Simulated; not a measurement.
MgH2 (rutile type), cell Mg24H48, fixed volume of 10.28 Å³/atom, with masses H 2.014 u (other elements natural); nuclei sampled by path-integral MD with a finite ring of beads (0.4 ps or more). Computed with PBE (plane waves, PAW). One k-point. By the program's own estimate these rings hold the quantum spread of harmonic modes up to 1550 cm⁻¹ to 2.9 % at the worst; if the kinetic energy errs by twice that share (a guess), it is low by up to some 3.6 meV.

```tsv
T (K)	beads	3k_BT/2 (meV)	quantum kinetic energy (meV/atom)	its block error (meV)
150	15	19.4	52.4	0.21
300	8	38.8	?	0.20
```

### Question
Use an Einstein model of the phonons, K = (3/4)ħω coth(ħω/2k_BT), fixed at the 150 K row, to predict the withheld kinetic energy.

### Answer
K = 52.4 meV at 150 K needs ħω = 69 meV. At 300 K this gives 59.6 meV; the path-integral run gave 61.4 meV, 1.8 meV above the model. That is well beyond the block errors, while the bead error lowers both rows and so partly cancels. A miss of this sign is expected from a single frequency: the slow modes of the heavy Mg atoms gain more kinetic energy on heating than the model's one mean mode allows. The bead error still leaves the size of the miss uncertain.
